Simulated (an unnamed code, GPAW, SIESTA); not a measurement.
**GaAs (F-43m, 2 atoms in the cell) computed with different codes at matched settings**

Relaxation of cell and atoms.

```
GaAs
1.0
    0.00000     2.93460     2.93460
    2.93460     0.00000     2.93460
    2.93460     2.93460     0.00000
Ga As
1 1
Direct
  0.00000   0.00000   0.00000
  0.25000   0.25000   0.25000
```

Shared settings, as the unnamed code writes them: kpoints.mp_grid.grid = 7 7 7; scf.occupations.method = gaussian; scf.occupations.width = 0.0147 Ry. Potentials and cutoffs stand in the table.

| code | model | final volume (Å³/atom) | cutoff |
|---|---|---|---|
| GPAW | PBE, GPAW PAW datasets PBE (gpaw-data 1.0.1) | 23.95 | 600 eV |
| SIESTA | GGA PBE, numerical atomic orbitals TZP, PseudoDojo PBE standard norm-conserving potentials (rewritten from UPF to PSML) | 23.99 | grid 300 Ry |
| unnamed code | PBE, default PAW files | 23.70 | default |

The spread over the programs that give each value: final volume within 0.29 Å³/atom.

SIESTA uses small atom-centred bases, whose incompleteness enters pressures, forces and empty levels differently from a plane-wave cutoff. The programs treat the finite-basis stress differently while the cell relaxes: the unnamed code adds an estimate of it. The valence shells differ too: the GPAW datasets keep the 3d electrons of Ga and As in the core (8 valence electrons per cell), while SIESTA and the unnamed code treat them as valence (28). The GPAW relaxation stopped with a residual stress of 0.14 GPa, so its small difference from SIESTA isn't resolved.

The starting cell comes from a database of computed structures (which also holds hypothetical and non-ambient phases and stackings), without a prior relaxation at this level. Its lattice was rescaled by a random factor within 2.5 % of one.

Keys are those of the unnamed code.
